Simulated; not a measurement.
Start of a relaxation of (BaSe)7/(KBr)7 rock salt (110) superlattice on BaSe:

```xyz
28
Lattice="4.7075 0.0000 0.0000 0.0000 6.6574 0.0000 0.0000 0.0000 33.0781" Properties=species:S:1:pos:R:3 pbc="T T T"
Ba     0.0000     0.0000     0.0000
Se     0.0000     3.3287     0.0000
Ba     2.3537     3.3287     2.3537
Se     2.3537     0.0000     2.3537
Ba     0.0000     0.0000     4.7074
Se     0.0000     3.3287     4.7074
Ba     2.3537     3.3287     7.0612
Se     2.3537     0.0000     7.0612
Ba     0.0000     0.0000     9.4149
Se     0.0000     3.3287     9.4149
Ba     2.3537     3.3287    11.7686
Se     2.3537     0.0000    11.7686
Ba     0.0000     0.0000    14.1224
Se     0.0000     3.3287    14.1224
K      2.3537     3.3287    16.4851
Br     2.3537     0.0000    16.4851
K      0.0000     0.0000    18.8568
Br     0.0000     3.3287    18.8568
K      2.3537     3.3287    21.2285
Br     2.3537     0.0000    21.2285
K      0.0000     0.0000    23.6002
Br     0.0000     3.3287    23.6002
K      2.3537     3.3287    25.9720
Br     2.3537     0.0000    25.9720
K      0.0000     0.0000    28.3437
Br     0.0000     3.3287    28.3437
K      2.3537     3.3287    30.7154
Br     2.3537     0.0000    30.7154
```

Computed with PBE (plane waves to 420 eV, PAW). Spin–orbit coupling is left out. Its k-point mesh 5×4×1, Fermi–Dirac width 0.01 eV.

Held fixed: cell quantities a, b, angles; free forces relaxed under 0.02 eV/Å.

Question: What does it relax into, and how much energy is released?

Answer: The energy falls by 0.071 eV, and the end has space group Pmmm, which the start had and the run cannot lower.

```xyz
28
Lattice="4.7075 0.0000 0.0000 0.0000 6.6574 0.0000 0.0000 0.0000 33.1945" Properties=species:S:1:pos:R:3 pbc="T T T"
Ba     0.0000     0.0000     0.1056
Se     0.0000     3.3287     0.0788
Ba     2.3537     3.3287     2.3444
Se     2.3537     0.0000     2.3568
Ba     0.0000     0.0000     4.7462
Se     0.0000     3.3287     4.7399
Ba     2.3537     3.3287     7.0860
Se     2.3537     0.0000     7.0860
Ba     0.0000     0.0000     9.4258
Se     0.0000     3.3287     9.4321
Ba     2.3537     3.3287    11.8276
Se     2.3537     0.0000    11.8152
Ba     0.0000     0.0000    14.0665
Se     0.0000     3.3287    14.0932
K      2.3537     3.3287    16.4520
Br     2.3537     0.0000    16.5273
K      0.0000     0.0000    18.9595
Br     0.0000     3.3287    18.9250
K      2.3537     3.3287    21.2963
Br     2.3537     0.0000    21.3084
K      0.0000     0.0000    23.6832
Br     0.0000     3.3287    23.6832
K      2.3537     3.3287    26.0702
Br     2.3537     0.0000    26.0581
K      0.0000     0.0000    28.4070
Br     0.0000     3.3287    28.4415
K      2.3537     3.3287    30.9145
Br     2.3537     0.0000    30.8392
```
